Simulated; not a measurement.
**Converging the k-point mesh at a smearing width of 0.02 eV: Os (P-3m1, 2 atoms in the cell)**

```
Os
1.0
    1.35817    -2.35243     0.00000
    1.35817     2.35243     0.00000
    0.00000     0.00000     4.29840
Os
2
Direct
  0.33333   0.66667   0.26163
  0.66667   0.33333   0.75000
```

Method: PBE (plane waves, PAW).

Base settings: basis.ecutwfc = 420 eV; kpoints.mp_grid.grid = 14 14 8; hamiltonian.xc = pbe; hamiltonian.pseudopotentials = {kind: paw} (the program's default PAW files); scf.occupations.method = fermi_dirac; scf.occupations.width = 0.1 eV.

In this ladder: scf.occupations.width = 0.02 eV.

Only quantities that move along the ladder and can be compared are tabulated.

The count of work is k-points × plane waves × bands × iterations; it is no time. 

The starting cell has typed, rounded lattice constants, without a prior relaxation at this level. Its lattice was rescaled by up to half a per cent. One atom was moved a little off its site on purpose. Spin polarisation is off. In the base run, with a pressure of about 18 GPa the cell is away from its equilibrium volume at this level. The program's pressure includes its estimate of the finite-basis (Pulay) stress.

```csv
kpoints.mp_grid.grid,free energy less the last step's (meV/atom),pressure (GPa),largest difference of a force vector from the last step's (eV/Å),count of work / last
5 5 3,62.02,18.44,0.004,0.0066
6 6 3,69.86,18.32,0.020,0.0081
7 7 4,37.05,18.25,0.234,0.015
9 9 5,-10.69,17.24,0.057,0.028
10 10 6,10.62,17.64,0.090,0.040
13 13 7,-0.56,17.36,0.041,0.070
15 15 9,-1.23,17.48,0.040,0.12
18 18 10,2.88,17.55,0.019,0.18
22 22 12,-0.49,17.49,0.009,0.31
27 27 15,0.27,17.49,0.015,0.57
33 33 18,0.00,17.49,0.000,1.0
```

Coarsest kpoints.mp_grid.grid that holds the forces within 0.01 eV/Å: not settled: the last two steps still differ by 0.015 eV/Å, over half the tolerance, so the ladder does not show it.

Coarsest kpoints.mp_grid.grid that holds the free energy within 1 meV/atom of the last step, with all finer ones: 22 22 12, at 0.31 of the last step's count of work; the step before is off by 2.9 meV/atom.

Coarsest kpoints.mp_grid.grid that holds the pressure within 0.05 GPa of the last step, with all finer ones: 22 22 12, at 0.31 of the last step's count of work; the step before is off by 0.06 GPa.

Two neighbours can agree and both be off: 6 6 3 and 7 7 4 differ by 0.07 GPa in the pressure, yet lie about 0.76 GPa from the last step.

Keys are those of the program.
